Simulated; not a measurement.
A structure of ZrS2 on CaF2-ML (ZrS2 octahedral (1T); facing atoms over hollows or bridges; CaF2-ML a predicted or substrate-bound sheet, here free; layers strained to one cell) off equilibrium:

```
CELL_PARAMETERS angstrom
      3.59184     0.00000     0.00000
     -1.79592     3.11062     0.00000
      0.00000     0.00000    25.90000
ATOMIC_POSITIONS crystal
  F  0.66667 0.33333 0.34749
  Ca 0.00000 0.00000 0.38417
  F  0.33333 0.66667 0.42085
  S  0.66667 0.33333 0.54054
  Zr 0.33333 0.66667 0.59653
  S  0.00000 0.00000 0.65251
```

The numbers are results of PBE+D3(BJ) (plane waves to 420 eV, PAW), not measurements. No spin–orbit coupling. Its k-point mesh 9×9×1, Fermi–Dirac width 0.01 eV. A dipole correction is on.

Problem. What forces act on the atoms (eV/Å, in the order given)?

Solution. 
| atom | Fx | Fy | Fz |
|---|---|---|---|
| F1 | 0.000 | 0.000 | -0.073 |
| Ca2 | 0.000 | 0.000 | 0.081 |
| F3 | 0.000 | 0.000 | 0.077 |
| S4 | 0.000 | 0.000 | -0.455 |
| Zr5 | 0.000 | 0.000 | -0.043 |
| S6 | 0.000 | 0.000 | 0.413 |
